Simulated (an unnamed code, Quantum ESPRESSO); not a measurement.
A Quantum ESPRESSO input for a self-consistent single point of La3SnC (P1, 5 atoms in the cell) (DFT, PBEsol, plane waves, GBRV 1.5 ultrasoft (PBESOL) pseudopotentials):

```fortran
&control
  calculation = 'scf'
  prefix = 'scf'
  outdir = './tmp'
  pseudo_dir = './'
  tprnfor = .true.
  tstress = .true.
/
&system
  ibrav = 0
  nat = 5
  ntyp = 3
  ecutwfc = 40
  ecutrho = 200
  occupations = 'smearing'
  smearing = 'gaussian'
  degauss = 0.019992
/
&electrons
  conv_thr = 1.0d-10
  mixing_beta = 0.4
/
ATOMIC_SPECIES
La   138.9055  la_pbesol_v1.uspp.F.UPF
Sn   118.7100  sn_pbesol_v1.4.uspp.F.UPF
C     12.0110  c_pbesol_v1.2.uspp.F.UPF
CELL_PARAMETERS angstrom
   5.108064000     0.000000000     0.000000000
   0.000000000     5.108064000     0.000000000
   0.000000000     0.000000000     5.108064000
ATOMIC_POSITIONS crystal
La    0.499620000    0.000687000    0.003227000
La    0.002392000    0.501931000   -0.003896000
La    0.005576000    0.002117000    0.502415000
Sn    0.503405000    0.499636000    0.502620000
C    -0.010993000   -0.004370000   -0.004365000
K_POINTS automatic
7 7 7  0 0 0
```

Q: Translate this input to the unnamed code.

A: One input that does it (others would too):

Unnamed-code input:
```yaml
# La3SnC
crystal:
  lattice:
    - [5.108064, 0.000000, 0.000000]
    - [0.000000, 5.108064, 0.000000]
    - [0.000000, 0.000000, 5.108064]
  atoms:
    - { symbol: La, position_ang: [2.552091, 0.003509, 0.016484] }
    - { symbol: La, position_ang: [0.012218, 2.563896, -0.019901] }
    - { symbol: La, position_ang: [0.028483, 0.010814, 2.566368] }
    - { symbol: Sn, position_ang: [2.571425, 2.552173, 2.567415] }
    - { symbol: C, position_ang: [-0.056153, -0.022322, -0.022297] }
basis:
  ecutwfc: 30.9 Ry
kpoints:
  mp_grid:
    grid: [7, 7, 7]
hamiltonian:
  xc: pbesol
  pseudopotentials:
    paw: { folder: ./paw }
    kind: paw
scf:
  occupations:
    method: gaussian
    width: 0.02 Ry
output:
  forces: true
  eigenvalues: true
  stress: true
```

Basis, cutoffs, solver keys and any potentials are the target program's own. This input uses DFT, PBEsol, plane waves, PAW files made with PBE. The width in Ry is rounded to four decimals.

The starting cell comes from a database of computed structures (which also holds hypothetical and non-ambient phases and stackings), without a prior relaxation at this level. Its lattice was rescaled by a random factor within 2.5 % of one. For this run, on top of that: atoms moved at random.
